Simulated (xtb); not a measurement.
xtb 6.7.1, GFN2-xTB: V(S)(NH2)2(NEt2) (CC[N](CC)[V]([NH2])([NH2])=[S]), 23 atoms. The geometry is a generated start, not checked to be a minimum at this level.

```json
{
  "method": "GFN2-xTB",
  "--acc": "1 (default)",
  "--etemp (K)": "300 (default)",
  "detailed input (--input)": "none: ANC optimiser, Lindh (1995) Hessian, microcycle=20, maxdispl=1.0, hlow=0.01 (default)",
  "basis_functions": "62",
  "valence_electrons": "56"
}
```

```xyz
23

V      0.7520     1.3501    -0.2047
S      2.0898     1.1792    -1.7355
N      1.6339     2.1317     1.1254
H      1.3331     2.1640     2.0963
H      2.4820     2.6774     1.0050
N     -0.5576     2.3666    -0.8261
H     -0.5863     2.7712    -1.7594
H     -1.2695     2.8058    -0.2466
N      0.2420    -0.2093     0.4050
C     -1.0373    -0.3190     1.0466
C     -2.1778    -0.6521     0.0739
C      0.9901    -1.4296     0.2440
C      0.7712    -2.1035    -1.1174
H     -1.0056    -1.0821     1.8407
H     -1.2599     0.6483     1.5199
H     -3.1385    -0.5278     0.5670
H     -2.1247     0.0191    -0.7839
H     -2.1037    -1.6777    -0.2765
H      2.0575    -1.1772     0.3342
H      0.7346    -2.1404     1.0460
H      0.9585    -1.3779    -1.9120
H      1.4620    -2.9363    -1.2291
H     -0.2458    -2.4806    -1.2127
```

Charge 0 and multiplicity 1 are set for this test and not shown to be the ground state.

The structure is relaxed from this start with --opt LEVEL for the levels crude, sloppy, loose, lax, normal, tight, vtight, extreme, once each. Up to the end of the extreme run atoms move by at most 0.50 Å along an axis.

What is the loosest level that ends within 5 meV of the extreme run, and how many cycles does it take?

tight: 44 cycles against 68, ending 0.54 meV above.

| level | cycles | energy above the extreme run (meV) | gradient norm (eV/Å) |
|---|---|---|---|
| crude | 1 | 12 | 0.12 |
| sloppy | 1 | 12 | 0.12 |
| loose | 1 | 12 | 0.12 |
| lax | 1 | 12 | 0.12 |
| normal | 7 | 10 | 0.017 |
| tight | 44 | 0.54 | 0.0065 |
| vtight | 68 | under 0.01 | 0.0023 |
| extreme | 68 | — | 0.0023 |
